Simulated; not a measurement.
BAs: holes 1.0×10^21 cm⁻³

Take BAs in the zinc blende structure (space group F-43m, No. 216; a = 4.809 Å) as the base.

Now apply this change: hole doping at 1.0×10^21 cm⁻³ (0.0278 per cell), with a uniform compensating background at fixed cell and a 300 K Fermi–Dirac width.

Computed with DFT with PBE, PAW potentials and a 420 eV plane-wave cutoff, no SOC. Settings: 27×27×27 k-points, 0.0259 eV Fermi–Dirac smearing.

The gap between the host's bands increases by 0.02 eV (1.21 eV → 1.22 eV) and the gap character remains indirect, Γ → a point along ⟨100⟩, 1.06 Å⁻¹ from Γ. The valley order (the lowest conduction-band minima on the path, energy above the VBM, named in the base's zone) stays the same, and the energies go from a point along ⟨100⟩, 1.08 Å⁻¹ from Γ 1.21 eV; L along ⟨111⟩ 2.57 eV to a point along ⟨100⟩, 1.08 Å⁻¹ from Γ 1.23 eV; L along ⟨111⟩ 2.58 eV and the Fermi level relative to the doped band's edge (positive inside the band; to 0.05 eV) amounts to +0.30 eV.

Charged cell with a jellium background: band edges are those of the host's band count, and energies are not comparable with the neutral cell. No symmetry-breaking start was tried, so stability is untested.
